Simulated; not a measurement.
Step 3 of the relaxation of F interstitial in monoclinic HfO2, charge +1: positions (Å) and forces (eV/Å). Method: PBE, PAW (plane waves to 420 eV). 2×2×2 shifted k-points, no spin polarisation. The relaxation began from the geometry relaxed at the charge before, with small random moves. Other starts of this defect can end lower.

```
97
Lattice="10.3230 0.0000 0.0034 0.0000 10.4240 0.0000 -1.8001 0.0000 10.5525" Properties=species:S:1:pos:R:3:forces:R:3 pbc="T T T"
Hf     1.1979     0.2206     1.1533   -0.0512   -0.0913   -0.0242
Hf     0.7674     2.3996     3.6865    0.0379   -0.0193    0.1158
Hf     3.4707     2.8121     1.5570   -0.0015    0.0704   -0.1409
Hf     3.0257     4.9864     4.1754   -0.0041    0.0569   -0.0012
O     -0.7115     1.3572     5.0689    0.2403    0.1450   -0.6244
O      0.1656     1.9950     1.5568    0.1949   -0.2681    0.0622
O      1.4426     3.8177     5.1417    0.0610    0.1054    0.0475
O      1.8797     3.9511     2.5494    0.0249   -0.0336   -0.0371
O      2.4130     1.2934     2.7602   -0.1442   -0.0375   -0.0859
O      2.8057     1.3382     0.1284    0.0694    0.0481    0.0121
O      4.2463     3.5087     3.4265    0.0304   -0.0265    0.0438
O      4.6885     4.3035     0.7898   -0.0059   -0.0066    0.0026
Hf     0.3959     0.1963     6.4433    0.3410   -0.4339    0.1597
Hf    -0.0934     2.4111     9.0677   -0.0012    0.0833    0.0826
Hf     2.5699     2.8180     6.7961    0.0996   -0.0472    0.0090
Hf     2.1336     4.9899     9.4523   -0.0123   -0.0074    0.0185
O     -1.3149     0.8748     9.7032   -0.0750    0.0041   -0.0729
O     -0.9994     1.5462     7.2389   -0.0666    0.1068    0.2264
O      0.5411     3.8869    10.4571   -0.0391   -0.0452   -0.0420
O      0.9676     3.9101     7.7949   -0.0288    0.0400   -0.0661
O      1.4481     1.2681     8.0383   -0.0824   -0.0535   -0.0010
O      1.8941     1.2851     5.3818   -0.1212   -0.0111   -0.0995
O      3.3227     3.4975     8.6922   -0.0361    0.0325   -0.0108
O      3.7841     4.3059     6.0706   -0.0400    0.0026   -0.0360
Hf     1.2333     5.4515     1.0978    0.0210   -0.0403    0.0365
Hf     0.7642     7.5772     3.7439    0.0323    0.1225   -0.0427
Hf     3.4869     8.0258     1.5375   -0.0167    0.0704    0.0421
Hf     3.0056    10.1920     4.1532    0.1498   -0.0752    0.1955
O     -0.3906     6.0446     4.4552   -0.0718   -0.0775    0.0284
O      0.0517     6.9625     1.8132   -0.0097    0.0556    0.0681
O      1.4094     9.0808     5.1786   -0.0411   -0.0648   -0.0659
O      1.9399     9.1276     2.5170   -0.0891    0.0823    0.0994
O      2.3694     6.4652     2.7560    0.0335    0.0056   -0.0094
O      2.8276     6.5612     0.1161   -0.0227   -0.0650   -0.0685
O      4.2577     8.7064     3.4358   -0.0191    0.0613    0.0500
O      4.6970     9.5192     0.7938    0.0051   -0.0015    0.0326
Hf     0.3261     5.4103     6.3705    0.0643   -0.0769   -0.0481
Hf    -0.1076     7.5967     9.0143    0.0613    0.0465    0.1623
Hf     2.5741     8.0105     6.8224    0.0576    0.0210   -0.0305
Hf     2.1218    10.1921     9.4854    0.0237   -0.0099    0.0300
O     -1.3086     6.1003     9.7330    0.0300   -0.0041   -0.0103
O     -0.8560     6.9051     7.1047   -0.0277    0.0083    0.0064
O      0.5213     9.0987    10.4632    0.0070   -0.0845   -0.0902
O      1.0121     9.1255     7.8520   -0.0708    0.1188   -0.1944
O      1.4753     6.4543     8.0275   -0.0242   -0.0112    0.0398
O      1.9188     6.5338     5.3895   -0.0141    0.0012    0.0852
O      3.3486     8.7165     8.7126   -0.0272   -0.0389   -0.0553
O      3.7748     9.4913     6.0556   -0.0040    0.0122   -0.0355
Hf     6.4256     0.2136     1.1080   -0.1107    0.0140   -0.2338
Hf     5.9595     2.3739     3.7188   -0.1039   -0.0842    0.1591
Hf     8.6446     2.8566     1.4855   -0.0699   -0.0345   -0.2036
Hf     8.1881     4.9709     4.1485   -0.0166    0.0863    0.1157
O      4.7157     0.8942     4.4605   -0.0100   -0.0125   -0.0400
O      5.2102     1.7042     1.8336    0.0965   -0.0348    0.0362
O      6.6026     3.8702     5.1381    0.0311    0.0064   -0.0386
O      7.0437     3.9367     2.5081    0.0522    0.0004   -0.0438
O      7.6063     1.2562     2.7718   -0.1826    0.3226   -0.1586
O      7.9752     1.3394     0.1032    0.0656    0.0545    0.0872
O      9.3994     3.4981     3.3803   -0.0380   -0.0473   -0.0160
O      9.7934     4.4221     0.7995   -0.0964    0.0194   -0.0027
Hf     5.4780     0.1999     6.3606   -0.0168    0.0661   -0.0181
Hf     5.0367     2.3756     9.0086   -0.0254   -0.1291   -0.1451
Hf     7.7013     2.8234     6.7935   -0.0779    0.0039    0.0442
Hf     7.2878     5.0024     9.4351    0.0398    0.0663   -0.0848
O      3.8275     0.9016     9.7508    0.0325    0.0001    0.0655
O      4.2647     1.6832     7.1055   -0.0254    0.0390    0.0154
O      5.6943     3.8744    10.3985    0.0743   -0.0266    0.0955
O      6.1536     3.9317     7.7654    0.0275   -0.0137   -0.0025
O      6.6065     1.2522     8.0242   -0.0593    0.0450    0.0621
O      7.0154     1.3384     5.3974    0.0062    0.0260   -0.0106
O      8.4961     3.4952     8.7068    0.0533   -0.0005    0.0172
O      8.9498     4.2703     6.0579   -0.0174   -0.0012    0.0421
Hf     6.4065     5.4220     1.0864   -0.0766    0.1197    0.0187
Hf     5.9797     7.6101     3.7310   -0.0082   -0.0070   -0.1098
Hf     8.6177     8.0307     1.5485    0.1328   -0.0170   -0.1622
Hf     8.2692    10.2515     4.2011   -0.0481   -0.4700    0.1936
O      4.7514     6.1111     4.4668    0.0116    0.0154    0.0137
O      5.2123     6.9145     1.8340   -0.0243    0.0019    0.0025
O      6.6608     9.1197     5.1282    0.0179   -0.0615    0.0000
O      7.0490     9.1703     2.4944    0.0125   -0.0549    0.1362
O      7.5404     6.4590     2.7338   -0.0042   -0.0605    0.0263
O      7.9821     6.5586     0.0952   -0.0397    0.0212    0.0432
O      9.2835     8.5639     3.5061   -0.0134    0.0211    0.0684
O      9.8180     9.5526     0.8061   -0.0494    0.0073   -0.0040
Hf     5.5091     5.4341     6.3523   -0.0426   -0.0238    0.0126
Hf     5.0588     7.5879     8.9969    0.0132    0.0978    0.0925
Hf     7.7672     8.0341     6.7865   -0.1624    0.0645    0.0641
Hf     7.2648    10.1903     9.4270    0.0470    0.0097    0.0629
O      3.8416     6.1017     9.7403    0.0019    0.0027    0.0076
O      4.2894     6.9009     7.1096   -0.0212    0.0292   -0.0040
O      5.6997     9.0873    10.4159   -0.0196   -0.0226   -0.0290
O      6.1562     9.1469     7.7754    0.0575   -0.0950   -0.0910
O      6.6402     6.4751     8.0073    0.0316   -0.0542    0.0085
O      7.1037     6.5499     5.3756   -0.0319    0.0294    0.0142
O      8.4958     8.7108     8.7036    0.0187   -0.0373   -0.0420
O      9.0194     9.4777     6.0598    0.0876    0.1639   -0.1713
F      0.0346     0.3109     3.2015    0.0426    0.2842    0.3428
```

The cell's energy here lies 1.73 eV above the relaxed end, reached after 23 steps.
